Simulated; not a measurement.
## C54 TiSi2 (1 0 0) on silicon (0 0 1), C on 2 of 5 substrate sites at each interface (film strained to the substrate, faces as cut)

A periodic stack without vacuum, C54 TiSi2 (1 0 0) on silicon (0 0 1), C on 2 of 5 substrate sites at each interface (film strained to the substrate, faces as cut): substrate slab Si56C4, film Si32Ti16, surface cells [[-3, -1], [-1, -2]] and [[-2, -1], [0, -1]], film strained by +1.0 and +4.6 %, faces Si/Si and SiTi/SiTi as cut (like faces can put a slab off its formula).

The start was prepared with a machine-learned potential, and the result is one local minimum, with the in-plane cell held and forces under 0.04 eV/Å; the film can end far from its bulk form.

Method: PBE (plane waves to 420 eV, PAW). Scalar-relativistic, without spin–orbit coupling; the runs are not spin-polarised; PBE gaps are too small against experiment. Its k-point mesh 3×3×1, Fermi–Dirac width 0.05 eV.

```
Property                                                                                    Result
--------------------------------------------------------------------------------  ----------------
interface area                                                                             74.8 Å²
period                                                                                     25.73 Å
gaps between the outermost planes at the two interfaces                           1.08 and -0.65 Å
Si–Ti contacts across the interfaces within 1.22 times the sum of covalent radii   16, mean 2.80 Å
Si–Si contacts across the interfaces within 1.22 times the sum of covalent radii    9, mean 2.51 Å
C–Si contacts across the interfaces within 1.22 times the sum of covalent radii     4, mean 1.90 Å
C–Ti contacts across the interfaces within 1.22 times the sum of covalent radii     2, mean 2.08 Å
hole barrier (PBE)                                                                         0.17 eV
electron barrier (PBE)                                                                     0.44 eV
```

```
CELL_PARAMETERS angstrom
      8.64896     0.00050     0.05077
     -0.00166     8.64606     0.21952
     -0.39593    -2.65809    25.66815
ATOMIC_POSITIONS crystal
  Si 0.79200 0.73528 0.07181
  Si 0.43586 0.91010 0.07553
  Si 0.68160 0.29530 0.06108
  Si 0.23146 0.51878 0.06974
  Si 0.08900 0.08784 0.07341
  C  0.60153 0.80364 0.03961
  C  0.26043 0.98722 0.03653
  Si 0.60534 0.39097 0.97904
  Si 0.01893 0.63354 0.02287
  Si 0.89416 0.16118 0.01690
  Si 0.94383 0.43586 0.17521
  Si 0.54311 0.62906 0.17507
  Si 0.74147 0.04507 0.17512
  Si 0.34956 0.24367 0.17590
  Si 0.13468 0.83304 0.17810
  Si 0.74280 0.51745 0.12015
  Si 0.33414 0.72186 0.12656
  Si 0.54396 0.13464 0.11938
  Si 0.14672 0.32545 0.12334
  Si 0.93798 0.92522 0.12357
  Si 0.84332 0.76057 0.28214
  Si 0.44537 0.95938 0.27992
  Si 0.64697 0.36378 0.28364
  Si 0.24607 0.56209 0.28389
  Si 0.04653 0.16367 0.28106
  Si 0.64518 0.84762 0.22644
  Si 0.24424 0.05105 0.22718
  Si 0.44607 0.45117 0.23129
  Si 0.04255 0.64471 0.23080
  Si 0.84244 0.25295 0.22941
  Si 0.94983 0.48872 0.38964
  Si 0.54593 0.68854 0.38961
  Si 0.75000 0.08415 0.38573
  Si 0.34832 0.28067 0.38741
  Si 0.14935 0.89067 0.38937
  Si 0.74593 0.57598 0.33705
  Si 0.34737 0.77782 0.33572
  Si 0.54664 0.17086 0.33376
  Si 0.14597 0.37294 0.33593
  Si 0.95010 0.97336 0.33390
  Si 0.85243 0.81706 0.49567
  Si 0.45874 0.00816 0.49612
  Si 0.64738 0.40899 0.48937
  Si 0.24772 0.60646 0.49610
  Si 0.05043 0.21714 0.49581
  Si 0.65405 0.90268 0.44097
  Si 0.25286 0.10083 0.44418
  Si 0.44110 0.49521 0.43982
  Si 0.05159 0.70346 0.44284
  Si 0.84938 0.29367 0.43977
  C  0.91881 0.54346 0.58075
  C  0.55942 0.68445 0.57635
  Si 0.77341 0.20940 0.59796
  Si 0.33651 0.35637 0.60082
  Si 0.18918 0.89666 0.59976
  Si 0.74510 0.62011 0.54364
  Si 0.39860 0.79365 0.54649
  Si 0.54782 0.23387 0.54644
  Si 0.10119 0.44822 0.55199
  Si 0.96439 0.02598 0.54967
  Si 0.90659 0.84288 0.69412
  Si 0.44719 0.36237 0.69579
  Si 0.07309 0.34189 0.69428
  Si 0.56658 0.83515 0.69912
  Si 0.84905 0.10746 0.74497
  Si 0.33933 0.61369 0.74153
  Si 0.15357 0.11060 0.74366
  Si 0.67200 0.60427 0.74234
  Si 0.91142 0.36639 0.78864
  Si 0.40676 0.87361 0.78785
  Si 0.09169 0.86923 0.78729
  Si 0.59598 0.36629 0.78858
  Si 0.84669 0.58110 0.64799
  Si 0.29470 0.12997 0.65449
  Si 0.19198 0.58339 0.65656
  Si 0.69343 0.04970 0.66354
  Si 0.91678 0.88576 0.88227
  Si 0.41638 0.39220 0.88041
  Si 0.09825 0.38798 0.88142
  Si 0.57735 0.88721 0.88094
  Si 0.81538 0.13128 0.92292
  Si 0.33480 0.65838 0.92400
  Si 0.18192 0.15249 0.92605
  Si 0.68190 0.65505 0.92046
  Si 0.92792 0.39327 0.96817
  Si 0.35575 0.15642 0.00428
  Si 0.17089 0.87898 0.97533
  Si 0.51122 0.64332 0.99590
  Si 0.84852 0.62797 0.83356
  Si 0.34140 0.13425 0.83403
  Si 0.15746 0.62721 0.83337
  Si 0.65635 0.12658 0.83253
  Ti 0.24482 0.85696 0.69572
  Ti 0.75585 0.34423 0.69537
  Ti 0.00190 0.60498 0.73998
  Ti 0.49416 0.10958 0.73807
  Ti 0.25618 0.37021 0.78543
  Ti 0.75080 0.86556 0.78745
  Ti 0.99117 0.08306 0.65091
  Ti 0.51115 0.59250 0.64278
  Ti 0.24606 0.89168 0.87889
  Ti 0.75823 0.38685 0.88266
  Ti 0.00751 0.64828 0.92565
  Ti 0.50970 0.15156 0.92308
  Ti 0.26636 0.42178 0.97356
  Ti 0.70734 0.91215 0.97544
  Ti 0.00099 0.12718 0.83787
  Ti 0.50050 0.62912 0.83271
```
